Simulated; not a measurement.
PBE against r2SCAN: SnTe, strain tensor (xx, yy, zz, yz, xz, xy) = (+0.20, −0.19, +0.67, −0.79, +1.15, +1.96) %

Take SnTe in the rock salt structure (space group Fm-3m, No. 225; a = 6.409 Å) as the base. Axes: x, y, z lie along the cube axes.

(Cell as relaxed with PBE.)

Levels (PAW, earlier PAW set): PBE (420 eV, no spin-orbit coupling); r2SCAN (500 eV, no SOC).

Each level relaxes its own structure.

| base | PBE | r2SCAN |
|---|---|---|
| volume per atom | 32.91 Å³ | 32.33 Å³ |
| lattice parameter a | 6.409 Å | 6.371 Å |
| band gap | 0.05 eV | 0.13 eV |

Perturbation: the symmetric strain tensor [0.0020 0.0195 0.0115; 0.0195 -0.0019 -0.0079; 0.0115 -0.0079 0.0067]; the atoms relax in the strained cell.

```csv
quantity,PBE,r2SCAN
energy relative to the base (free energy F),+4.4 meV/atom,[?]
shortest interatomic distance,3.199 Å,[?]
band gap,zero,[?]
"pressure (mean of the normal stresses, compression positive)",-0.3 GPa,[?]
```

Task: Predict the r2SCAN column.

Result: 
- energy relative to the base (free energy F), r2SCAN: +4.8 meV/atom
- shortest interatomic distance, r2SCAN: 3.180 Å
- band gap, r2SCAN: zero
- pressure (mean of the normal stresses, compression positive), r2SCAN: -0.3 GPa

PBE's energy relative to the base lies 0.4 meV/atom below r2SCAN's; PBE's shortest interatomic distance lies 0.019 Å above r2SCAN's (0.6 %); the two agree on the band gap and pressure. Neither level is exact; r2SCAN is the comparison here, not a measurement.

With Te present, leaving out spin-orbit coupling can change the band edges. Whether these cells are dynamically stable was not tested. The final runs are not spin-polarised. The zero or small gap of SnTe can change with the level of theory.
